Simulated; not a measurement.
Consider TiN in the rock salt structure (space group Fm-3m, No. 225; a = 4.2476 Å; relaxed with 0.1 eV smearing). Axes: x, y, z lie along the cube axes.

All numbers come from PBE/PAW, scalar-relativistic without spin-orbit coupling.

A first run, uniaxial strain ε_zz = +1.11 %, gives secant values C11 ≈ 540 GPa and C12 ≈ 120 GPa from its stress. A second run applies isotropic strain −1.33 %.

**Question.** What does linear elasticity predict for the bulk modulus −ΔP/(ΔV/V₀) in the second run, and what does the run give?

**Answer.** Linear elasticity: (C11 + 2 C12)/3 = 260 GPa. The run gives 310 GPa; any difference comes from nonlinear terms at these strains and numerical noise.

Whether these cells are dynamically stable was not tested. The final runs are not spin-polarised.
